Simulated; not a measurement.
The parent structure is TiSi2 (space group Fddd, No. 70; a = 4.806 Å, b = 8.265 Å, c = 8.565 Å).

The other end (x = 1) is TiRu2 (space group Fddd, No. 70; a hypothetical phase, not in the database extracts checked): 14.66 Å³/atom, gap zero; this end may not be an ambient phase.

Level of theory: DFT with PBE, PAW potentials and a 420 eV plane-wave cutoff, no SOC.

For the base:

```
Item               Result
---------------  --------
Volume per atom  14.18 Å³
```

Perturbation: Ru replaces 50.0 % of the Si, ordered in a cell of 12 atoms (starting symmetry P1) and fully relaxed.

Tabulated Pauling electronegativity and covalent radius: Si 1.90, 1.11 Å; Ru 2.20, 1.46 Å.

Starting cell:

```
CELL_PARAMETERS angstrom
     -2.41660    -4.15556     0.00000
     -2.41660     4.15556     0.00000
      0.00000     0.00000    -8.61349
ATOMIC_POSITIONS crystal
  Si 0.83698 0.16302 0.50000
  Ru 0.33698 0.66302 0.00000
  Ru 0.16302 0.83698 0.50000
  Ru 0.66302 0.33698 0.00000
  Ru 0.66302 0.83698 0.25000
  Si 0.16302 0.33698 0.75000
  Si 0.33698 0.16302 0.25000
  Si 0.83698 0.66302 0.75000
  Ti 0.00000 0.00000 0.00000
  Ti 0.50000 0.50000 0.50000
  Ti 0.50000 0.00000 0.75000
  Ti 0.00000 0.50000 0.25000
```

Q: Predict the new mixing energy and volume per atom.

A: The mixing energy comes out as -0.10 eV/atom (to 0.01 eV only: unlike meshes or grids) (against an end that may be hypothetical); the volume per atom goes up by 0.20 Å³, from 14.18 Å³ to 14.38 Å³.

These are small ordered cells, not random alloys; other orderings at the same x differ. Whether these cells are dynamically stable was not tested. The final runs are not spin-polarised.
